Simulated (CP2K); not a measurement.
Band structure of Cl (P1, 4 atoms in the cell).

```xyz
4
Lattice="3.8408 0.0000 0.0000 -1.2281 3.6392 0.0000 0.0000 0.0000 8.2600" Properties=species:S:1:pos:R:3 pbc="T T T"
Cl     2.3048     3.2156     7.3626
Cl     1.6153     2.2617     3.3188
Cl     0.9748     1.3781     5.0206
Cl     0.3306     0.4230     0.8181
```

Level of theory: PBE, GPW, DZVP-MOLOPT-SR-GTH basis, GTH-PBE potentials (GTH_POTENTIALS) (CP2K).

Settings: CUTOFF = 400 Ry; REL_CUTOFF = 40 Ry; SMEAR/METHOD = FERMI_DIRAC; ELECTRONIC_TEMPERATURE = 116.05 K; KPOINTS/SCHEME = MONKHORST-PACK 5 5 2; GAMMA_CENTERED = T; XC_FUNCTIONAL = PBE; Cl/BASIS_SET = DZVP-MOLOPT-SR-GTH; Cl/POTENTIAL = GTH-PBE-q7; METHOD = GPW; EPS_DEFAULT = 1e-10; EXTRAPOLATION = USE_GUESS; NGRIDS = 4; SCF_GUESS = ATOMIC.

The starting cell has typed, rounded lattice constants, without a prior relaxation at this level. Its atoms were displaced at random from the sites of space group no. 64. Values carry the incompleteness of an atom-centred basis.

**Question.** Predict the gap along the standard path and the places of the band edges.

**Answer.** The gap along the path is 2.31 eV, direct at Γ to within 0.01 eV. Another conduction valley lies within 0.1 eV, so the order of the valleys is not sure.

Levels in eV from the top of the valence band on the SCF mesh, bands 11 to 15:
```csv
point,11,12,13,14,15
Γ,-0.69,-0.28,-0.09,0.00,2.31
X,-0.92,-0.75,-0.22,-0.03,2.52
S,-0.62,-0.58,-0.17,-0.14,2.77
R,-0.49,-0.44,-0.04,-0.01,2.61
A,-0.49,-0.47,-0.41,-0.39,2.57
Z,-0.63,-0.53,-0.05,-0.04,2.61
Y,-1.06,-0.93,-0.28,-0.03,2.41
X1,-0.92,-0.75,-0.22,-0.03,2.52
A1,-0.49,-0.47,-0.41,-0.39,2.57
T,-0.73,-0.63,-0.56,-0.47,2.50
```

Higher empty bands are left out: an atom-centred basis made for the valence describes them poorly.
